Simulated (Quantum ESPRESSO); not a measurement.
**A self-consistent single point of Zn₃Se (Pm-3m, 4 atoms in the cell) with Quantum ESPRESSO**

Method: PBEsol, GBRV 1.5 ultrasoft (PBESOL) pseudopotentials (plane waves; Quantum ESPRESSO).

This input was run:

```fortran
&control
    calculation = 'scf'
    prefix = 'Zn3Se'
    outdir = './tmp'
    pseudo_dir = './'
    tprnfor = .true.
    tstress = .true.
/
&system
    ibrav = 1
    celldm(1) = 7.8362973963
    nat = 4
    ntyp = 2
    ecutwfc = 50
    ecutrho = 250
    occupations = 'smearing'
    smearing = 'cold'
    degauss = 0.0099958
/
&electrons
    conv_thr = 1.0d-9
    mixing_beta = 0.7
/
ATOMIC_SPECIES
Zn    65.3800  zn_pbesol_v1.uspp.F.UPF
Se    78.9710  se_pbesol_v1.uspp.F.UPF
ATOMIC_POSITIONS angstrom
Zn    0.0000000000    2.0733950000    2.0733950000
Zn    2.0733950000    0.0000000000    2.0733950000
Zn    2.0733950000    2.0733950000    0.0000000000
Se    0.0000000000    0.0000000000    0.0000000000
K_POINTS automatic
7 7 7  0 0 0
```

Output, abridged:

```
     G-vector sticks info
     --------------------
     sticks:   dense  smooth     PW     G-vecs:    dense   smooth      PW
     Sum        1217     973    293                31967    22983    3743

     bravais-lattice index     =            1
     lattice parameter (alat)  =       7.8363  a.u.
     unit-cell volume          =     481.2079 (a.u.)^3
     number of atoms/cell      =            4
     number of atomic types    =            2
     number of electrons       =        66.00
     number of Kohn-Sham states=           40
     kinetic-energy cutoff     =      50.0000  Ry
     charge density cutoff     =     250.0000  Ry
     scf convergence threshold =      1.0E-09
     mixing beta               =       0.7000
     number of iterations used =            8  plain     mixing
     Exchange-correlation= SLA  PW   PSX  PSC
                           (   1   4  10   8   0   0   0)

     crystal axes: (cart. coord. in units of alat)
               a(1) = (   1.000000   0.000000   0.000000 )
               a(2) = (   0.000000   1.000000   0.000000 )
               a(3) = (   0.000000   0.000000   1.000000 )

     reciprocal axes: (cart. coord. in units 2 pi/alat)
               b(1) = (  1.000000  0.000000  0.000000 )
               b(2) = (  0.000000  1.000000  0.000000 )
               b(3) = (  0.000000  0.000000  1.000000 )

     ./zn_pbesol_v1.uspp.F.UPF
     Pseudo is Ultrasoft, Zval = 20.0
     Using radial grid of  943 points,  6 beta functions with:
     Q(r) pseudized with  8 coefficients,  rinner =    1.100   1.100   1.100
                                                       1.100   1.100

     ./se_pbesol_v1.uspp.F.UPF
     Pseudo is Ultrasoft + core correction, Zval =  6.0
     Using radial grid of  877 points,  6 beta functions with:
     Q(r) pseudized with  8 coefficients,  rinner =    1.300   1.300   1.300
                                                       1.300   1.300

     atomic species   valence    mass     pseudopotential
     Zn               20.00    65.38000     Zn( 1.00)
     Se                6.00    78.97100     Se( 1.00)

     48 Sym. Ops., with inversion, found

   Cartesian axes

     site n.     atom                  positions (alat units)
         1        Zn     tau(   1) = (   0.0000000   0.5000000   0.5000000  )
         2        Zn     tau(   2) = (   0.5000000   0.0000000   0.5000000  )
         3        Zn     tau(   3) = (   0.5000000   0.5000000   0.0000000  )
         4        Se     tau(   4) = (   0.0000000   0.0000000   0.0000000  )

     number of k points=    20  Marzari-Vanderbilt smearing, width (Ry)=  0.0100
                       cart. coord. in units 2pi/alat
        k(    1) = (   0.0000000   0.0000000   0.0000000), wk =   0.0058309
        k(    2) = (   0.0000000   0.0000000   0.1428571), wk =   0.0349854
        k(    3) = (   0.0000000   0.0000000   0.2857143), wk =   0.0349854
   [... 17 lines left out ...]

     Dense  grid:    31967 G-vectors     FFT dimensions: (  40,  40,  40)

     Smooth grid:    22983 G-vectors     FFT dimensions: (  36,  36,  36)

     Initial potential from superposition of free atoms

     starting charge      65.9995, renormalised to      66.0000

     Self-consistent Calculation

     iteration #  1     ecut=    50.00 Ry     beta= 0.70
     Davidson diagonalization with overlap
     ethr =  1.00E-02,  avg # of iterations =  3.0

     Threshold (ethr) on eigenvalues was too large:
     Diagonalizing with lowered threshold

     Davidson diagonalization with overlap
     ethr =  1.44E-04,  avg # of iterations =  3.1

     total energy              =   -1426.93172050 Ry
     estimated scf accuracy    <       0.09500405 Ry

     iteration #  2     ecut=    50.00 Ry     beta= 0.70
     Davidson diagonalization with overlap
     ethr =  1.44E-04,  avg # of iterations =  2.6

     total energy              =   -1426.94717660 Ry
     estimated scf accuracy    <       0.18336888 Ry

     iteration #  3     ecut=    50.00 Ry     beta= 0.70
     Davidson diagonalization with overlap
     ethr =  1.44E-04,  avg # of iterations =  2.0

     total energy              =   -1426.98077247 Ry
     estimated scf accuracy    <       0.00045376 Ry

   [... 4 blocks of this kind left out ...]

     iteration #  8     ecut=    50.00 Ry     beta= 0.70
     Davidson diagonalization with overlap
     ethr =  6.04E-12,  avg # of iterations =  8.1

     total energy              =   -1426.98095241 Ry
     estimated scf accuracy    <       0.00000001 Ry

     iteration #  9     ecut=    50.00 Ry     beta= 0.70
     Davidson diagonalization with overlap
     ethr =  6.04E-12,  avg # of iterations =  2.4

     End of self-consistent calculation

          k = 0.0000 0.0000 0.0000 (  2897 PWs)   bands (ev):

  -115.0903-115.0895-115.0895 -69.4184 -69.4184 -69.4184 -69.4167 -69.4167
   -69.4167 -69.4019 -69.4019 -69.4019  -3.5240   2.9106   3.2189   3.2189
     3.2189   3.2934   3.2934   3.7101   3.7101   3.7101   3.8911   3.8911
     3.9901   4.0713   4.0713   4.0713   5.4078   6.9860   6.9860   6.9860
    11.1619  11.1619  14.2648  14.2648  14.2648  18.0450  18.0450  18.0450

          k = 0.0000 0.0000 0.1429 (  2885 PWs)   bands (ev):

  -115.0902-115.0895-115.0895 -69.4182 -69.4182 -69.4182 -69.4167 -69.4167
   -69.4166 -69.4021 -69.4020 -69.4020  -3.4492   2.9533   3.2310   3.2366
     3.2366   3.2713   3.3310   3.6852   3.6852   3.6988   3.8626   3.8917
     3.9693   4.0133   4.0133   4.0714   4.8125   7.1798   7.1798   7.2399
    11.2998  11.5890  13.9715  13.9715  14.0685  16.8186  17.3374  17.3374

   [... 18 blocks of this kind left out ...]

     the Fermi energy is    10.6832 ev

!    total energy              =   -1426.98095241 Ry
     estimated scf accuracy    <          1.5E-10 Ry
     smearing contrib. (-TS)   =      -0.00005786 Ry
     internal energy E=F+TS    =   -1426.98089455 Ry

     The total energy is F=E-TS. E is the sum of the following terms:
     one-electron contribution =   -1226.90016538 Ry
     hartree contribution      =     633.82777547 Ry
     xc contribution           =    -154.45919409 Ry
     ewald contribution        =    -679.44931056 Ry

     convergence has been achieved in   9 iterations

     Forces acting on atoms (cartesian axes, Ry/au):

     atom    1 type  1   force =     0.00000000    0.00000000    0.00000000
   [... zero for the other atoms too ...]

     Total force =     0.000000     Total SCF correction =     0.000000

          total   stress  (Ry/bohr**3)                   (kbar)     P=      -47.26
  -0.00032125   0.00000000   0.00000000          -47.26        0.00        0.00
   0.00000000  -0.00032125   0.00000000            0.00      -47.26        0.00
   0.00000000   0.00000000  -0.00032125            0.00        0.00      -47.26

   JOB DONE.
```

The run converged in 9 iterations.

The starting cell comes from a database of computed structures (which also holds hypothetical and non-ambient phases and stackings), without a prior relaxation at this level. With a pressure of about -5 GPa the cell is away from its equilibrium volume at this level. The run gives no clean gap (levels at the Fermi energy touch, overlap or are partly filled at this smearing), which alone does not show that the compound is a metal.

Cost on one core of a shared machine: roughly 50 s.
